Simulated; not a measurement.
# Cd(OH)2 (P-3m1, No. 164, 5 atoms in the cell; start mp-625548)

These are PBE-D3(BJ) (plane waves, PAW) values and carry that method's errors.

Cell: relaxed at this level.

```json
{
  "interlayer_binding_energy": "32.9 meV/Å²",
  "layer_repeat_distance": "4.596 Å"
}
```

Note: the relaxation could not lower the start's symmetry, so the cell can be a saddle point above a distorted one.

A start named mp-… is a Materials Project structure, which need not be a measured phase.
